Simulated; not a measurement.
**Hypothetical P4_2/mnm WTe2: element substitutions**

Take WTe2 (space group P4_2/mnm, No. 136; a hypothetical phase, not in the database extracts checked) as the base.

```
CELL_PARAMETERS angstrom
      6.59635     0.00000     0.00000
      0.00000     6.59635     0.00000
      0.00000     0.00000     3.57750
ATOMIC_POSITIONS crystal
  W  0.50000 0.50000 0.50000
  W  0.00000 0.00000 0.00000
  Te 0.78498 0.78498 0.50000
  Te 0.28498 0.71502 0.00000
  Te 0.71502 0.28498 0.00000
  Te 0.21502 0.21502 0.50000
```

Each row replaces one element on all its sites; cell and atoms are relaxed.

Computed with PBEsol (PAW, no spin-orbit coupling), earlier PAW set.

```json
[
 {"change": "base", "c/a ratio": "0.542", "density": "9.37 g/cm³"},
 {"change": "W → Re", "c/a ratio": "0.670", "density": "9.63 g/cm³"},
 {"change": "W → Au", "c/a ratio": "0.649", "density": "[?]"},
 {"change": "W → Ru", "c/a ratio": "[?]", "density": "8.06 g/cm³"}
]
```

### Question
What belongs in the blanks?

### Answer

- W → Au, density: 8.31 g/cm³
- W → Ru, c/a ratio: 0.676

Stability against distortions was not tested. As relaxed here, ReTe2, AuTe2 and RuTe2 are hypothetical phases, not in the database extracts checked. All final runs are without spin polarisation. ReTe2, AuTe2 and RuTe2 kept the space group P4_2/mnm on relaxing, but their c/a ratios rose markedly above that of WTe2. ReTe2 and WTe2 have a high density of states at the Fermi level and may be magnetic at this level.
